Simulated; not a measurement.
The reference is CoSi2 (space group Fm-3m, No. 225; a = 5.315 Å).

Computed with r2SCAN (plane waves to 500 eV, PAW, without spin-orbit coupling).

One change was made to it. Results:

The lattice parameter a increases by 0.072 Å (5.315 Å → 5.387 Å); the space group remains Fm-3m (No. 225).

Which of these changes matches the shifts?
A. Co → Ni
B. Co → Tl
C. Co → Hg

A, Co → Ni. For comparison, the lattice parameter a in the other runs: Co → Hg gives 6.342 Å; Co → Tl gives 6.633 Å.

A substituted structure can be a hypothetical phase: it was relaxed in the symmetry of its start and not tested for stability. Starting moments died away in a run here; a magnetic solution may still exist. Run without spin polarisation: TlSi2 (odd electron count).

The program is a quantum-chemistry and plane-wave code.
